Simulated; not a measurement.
## A computed series for CdTe: response to strain

Start from CdTe in the zinc blende structure (space group F-43m, No. 216; a = 6.6180 Å). Axes: x, y, z lie along the cube axes.

Strains are applied to the cell and any free atomic positions relax.

All numbers come from plane-wave PAW DFT at the PBE level (unnamed code 420 eV), spin-orbit coupling left out.

Candidates:
(a) tensor shear ε_xy = +2.00 %
(b) tensor shear ε_xy = +0.57 %
(c) tensor shear ε_xy = +1.14 %
(d) tensor shear ε_xy = +1.43 %

Notes on the quantities. energy relative to the base: free energy F.

Question: Order them by energy relative to the base, lowest first.

Answer: (b) tensor shear ε_xy = +0.57 % (+0.3 meV/atom), (c) tensor shear ε_xy = +1.14 % (+1.1 meV/atom), (d) tensor shear ε_xy = +1.43 % (+1.7 meV/atom), (a) tensor shear ε_xy = +2.00 % (+3.4 meV/atom)

Whether these cells are dynamically stable was not tested.
